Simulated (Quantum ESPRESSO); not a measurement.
σxx against uniaxial strain in fcc Rh (space group 225): C11 (Quantum ESPRESSO, PBE)

```xyz
1
Lattice="0.0000 1.9155 1.9155 1.8867 0.0000 1.9155 1.8867 1.9155 0.0000" Properties=species:S:1:pos:R:3 pbc="T T T"
Rh     0.0000     0.0000     0.0000
```

Method of the run: PBE, PSlibrary PAW (PBE) pseudopotentials (plane waves; Quantum ESPRESSO). Settings: ecutwfc = 78 Ry; ecutrho = 546 Ry; occupations = smearing; smearing = fd; degauss = 0.0036749 Ry; potentials = {Rh: Rh.pbe-spn-kjpaw_psl.1.0.0.UPF}; K_POINTS = automatic 38 38 38 0 0 0; conv_thr = 1e-10 Ry. The cell above is the first row's. The rows stretch one cube axis (x) by the strain ε and hold the other two. Stress is positive in tension. In all rows the k mesh is held.

| ε (%) | σxx (GPa) |
|---|---|
| -1.5 | ? |
| -1.0 | -3.42 |
| -0.5 | -1.26 |
| 0.0 | 0.83 |
| 0.5 | 2.85 |
| 1.0 | 4.81 |
| 1.5 | 6.70 |
| 2.0 | 8.53 |

The 7 complete rows are fitted with a parabola, σxx against ε. Least squares gives σxx = 0.828 + 4.1140·ε - 0.1319·ε². Residuals (row less fit): -0.002, 0.002, 0.002, -0.002, 0.000, -0.002, 0.002; standard error 0.002 (degrees of freedom: 4). The slope at ε = 0, 4.1140 GPa per cent, gives C11 ≈ 100 × 4.1140 = 411 GPa, for the static lattice.

Question: What does the fit predict for σxx at ε = -1.5, and how far is the calculated value from it?

Answer: σxx = 0.828 + 4.1140 × (-1.5) - 0.1319 × (-1.5)² = -5.640 GPa. The calculation gives -5.65 GPa, 0.010 GPa below the prediction (0.1 % of the range of σxx in the table). The row lies outside the fitted rows, so this is an extrapolation.

Carrying the step between the two nearest rows on in a straight line would have given -5.58, off by 0.07; series whose last step already gives the withheld value aren't shown. The reference cell has the volume at which an earlier scan in this program and functional put its minimum by a fit. The computed stress there is still 0.83 GPa, though the total energies of these runs are lowest at zero strain. So it is mostly a numerical offset between stress and energy, not a real tension; the slope is much less affected than the stresses themselves. Spin polarisation is off. Without a gap such slopes are sensitive to mesh and smearing. Cutoffs and mesh are single choices, not tested for convergence of this quantity. Series with a scatter that would blur these digits, or in which a gap closes, are not shown. Strain series were run only where this level's volume lies within 10 % of a first guess from the measured size.
